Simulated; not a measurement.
Troubleshooting the program: a failed run on the (001) slab of Fe (cut from a parent of space group no. 229; 6 atoms in the cell). The aim is a self-consistent single point with DFT, revPBE, plane waves, PAW files made with PBE.

Cell that was meant: a = 2.8605 Å, b = 2.8605 Å, c = 17.1576 Å, α = 90.00°, β = 90.00°, γ = 90.00°.

Part of the input:

Input:
```yaml
  dipole_correction: true
scf:
  occupations: { method: fermi_dirac, width: 0.1 }
  max_iter: 40
  convergence: { dr2_threshold: 1.0e-22 eV }
output:
  forces: true
  eigenvalues: true
```

Output (repeated stretches shortened):

```
SCF iter   1: F=—  HF=-26901.662930 eV  |F-HF|=—  |Δ(HF+E_count)|=         —  Δρ=9.63e-2 (↑9.63e-2 ↓6.89e-2)  dr2=2.04e1  dr2_m=8.00e0  M=16.682 μB ∫|m|=16.961 μB  β_m=0.98  ethr=3.10e-3  p=0.000 e·Å  D=4.38e-9 V/Å  ΔV_dip=-0.00 eV  [...]
Mixer restart at iter 1: flushing history
all-band conjugate gradients solve this SCF's bands
efield: sawtooth ramp at fractional position 0.9500 (placed from the atoms, in the widest stretch of the axis that holds none …
   [... lines left out ...]
WARN: efield: at this solve's end the planar-averaged density reaches 4.20e-4 e/Å³ inside the ramp window [0.8917, 0.1083] (bound 1e-5 e/Å³) …
Error: did not converge after 40 iterations: dr2 = 1.43e-22 (threshold 1.00e-22), under the density mixer `msr1`, the choice of which `scf.mixing.algorithm: auto` left to the run (`scf.mixing.algorithm: msr1` with `scf.mixing.negative_modes: turned` runs it from the first mix; on a metal `scf.mixing.preconditioner: ldos` does); raise `scf.max_iter`, which need not help a stalled SCF, or adjust the mixing (`scf.mixing`) or, under a smearing, its width (`scf.occupations.width`, in either direction: another width is another result); this SCF holds its density and magnetisation to the symmetry operations that it keeps, and cannot end on a state that breaks one of them: if the state [...]
```

Q: What caused this, and what should be changed?

A: The fault is a threshold far tighter than needed, beside a limit on iterations. Each further decade of the residual costs iterations, and near the noise of double precision and of the grids the loop may never get there. To fix it, use a threshold that the task needs. The run ended unconverged after 40 iterations.

The sound input it was made from differs as follows (other fixes are possible):
```diff
-  max_iter: 40
-  convergence: { dr2_threshold: 1.0e-22 eV }
```

With that input, the run converged in 14 iterations: free energy E − TS (on the zero of these files) -26901.1655 eV; Fermi level (on the code's own zero) 7.31 eV; largest force (vector length) 0.317 eV/Å; size of the cell's spin moment 15.98 μB (DFT, revPBE, plane waves, PAW files made with PBE).

On the sound input: the starting cell comes from a database of computed structures (which also holds hypothetical and non-ambient phases and stackings), without a prior relaxation at this level. The slab is cut from that crystal, and its faces are unrelaxed. Its lattice was rescaled in the plane by a random factor within 2.5 % of one. The magnetic order is the one reached from the typed start; others were not searched systematically.

These are the values that this program gave, and no reference: magnetic slabs can end in a higher state.
